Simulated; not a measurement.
CaZrN2 (R-3m, No. 166; start mp-1029267), treated with PBE0 form with 35 % exact exchange (plane waves, PAW).

Input:

Input:
```yaml
crystal:
  lattice:
    - [1.6429586678, 0.948562464, 5.5559600497]
    - [-1.6429586678, 0.948562464, 5.5559600497]
    - [0.0, -1.8971254234, 5.5559599651]
  atoms:
    - { symbol: Ca, position: [0.0, 0.0, 0.0] }
    - { symbol: Zr, position: [0.5, 0.5, 0.5] }
    - { symbol: N, position: [0.2385337004, 0.2385337004, 0.2385337004] }
    - { symbol: N, position: [0.7614662996, 0.7614662996, 0.7614662996] }
basis:
  ecutwfc: 460
  ecutrho_ratio: 4
  xc_grid: 2
kpoints:
  mp_grid: { grid: [8, 8, 8] }
hamiltonian:
  xc: { preset: pbe0, exx: 0.35 }
  dispersion: none
  pseudopotentials: { kind: paw }
scf:
  occupations: { method: fermi_dirac, width: 0.01 }
  convergence: { dr2_threshold: 0.0000000004 }
output:
  forces: true
  stress: true
  eigenvalues: true
```

### Question
How many irreducible k-points, plane waves at Γ does the program set up, and what pressure does the run end with?

### Answer
65 irreducible k-points, 1159 plane waves at Γ; P = 1.28 GPa, so the cell is compressed and would expand at this level.

Output (set-up and result lines):

```
WARN output.stress: scf.exx.energy_threshold = 1e-6 eV is looser than the 4e-8 eV advised for a stress under a hybrid functional (1e-8 eV for each atom of the …
Crystal: 4 atoms, lattice volume = 51.952 Å³
Basis set: ecut = 460 eV, 1159 PW (Γ), FFT grids on a1−a3, a2−a3, a3, exchange–correlation on 48×48×90 points (8 copies of the dense FFT grid, shifted against one another)
Bands: 20, of which v1, the nominal top of the filled ones, is band 16 counted from 1 (15 counted from 0)
Symmetry: 12 space group operations
Space group: R-3m (ITA 166), of the structure as read, at distance tolerance 3.7e-5 Å
k-points: 65 of 512
Functional: x = pbe(κ = 0.804, μ = 0.2195149727645171), c = pbe(β = 0.06672455060314922), warm-up for x = 0.65 pbe(κ = 0.804, μ = 0.2195149727645171) + 0.35 exact, c = pbe(β = 0.06672455060314922)
SCF iter   1: F=—  HF=-6774.742040 eV  |F-HF|=—  |Δ(HF+E_count)|=         —  Δρ=1.81e-3  dr2=3.39e-3
SCF iter   2: F=—  HF=-6774.742532 eV  |F-HF|=—  |Δ(HF+E_count)|=   4.92e-4  Δρ=9.11e-4  dr2=6.78e-4
  ...
Crystal: 4 atoms, lattice volume = 51.952 Å³
Initial density: handed on by an earlier stage of this run
Functional: x = 0.65 pbe(κ = 0.804, μ = 0.2195149727645171) + 0.35 exact, c = pbe(β = 0.06672455060314922)
Crystal: 4 atoms, lattice volume = 51.952 Å³
Crystal: 4 atoms, lattice volume = 51.952 Å³
SCF iter   2: F=—  HF=-6779.196557 eV  |F-HF|=—  |Δ(HF+E_count)|=   1.18e-9  Δρ=1.93e-6  dr2=1.14e-9
SCF iter   3: F=-6779.196557 eV  HF=-6779.196557 eV  |F-HF|=8.73e-11  |Δ(HF+E_count)|=   3.03e-9  Δρ=4.46e-7  dr2=1.33e-10
SCF 4 converged in 3 iterations: F = -6779.196557 eV  dr2 = 1.33e-10
Free energy (F): -6779.196557 eV
Internal energy: -6779.196557 eV  (E = F + TS)
E sigma→0 (E₀):  -6779.196557 eV
Fermi energy:    12.289893 eV
--- Forces (eV/Å), atoms counted from 1 ---
  atom   1  Ca     0.00000000     0.00000000    -0.00000000
  atom   2  Zr     0.00000000     0.00000000    -0.00000000
  atom   3  N      0.00000000     0.00000001    -0.20414293
  atom   4  N     -0.00000000    -0.00000001     0.20414293
--- Stress (GPa, compression-positive) ---
        1.170345       0.000000      -0.000000
        0.000000       1.170345      -0.000000
       -0.000000      -0.000000       1.508586
  P = ⅓ Tr σ = 1.2831 GPa (12.831 kbar)
```

The PAW data were made under PBE.

Note: cell and atoms aren't relaxed at this level (largest force 0.20 eV/Å, pressure 1.3 GPa).

Cost on a shared machine: around 7 core-minutes (rough).

A start named mp-… is a Materials Project structure, which can be a computed phase never made.
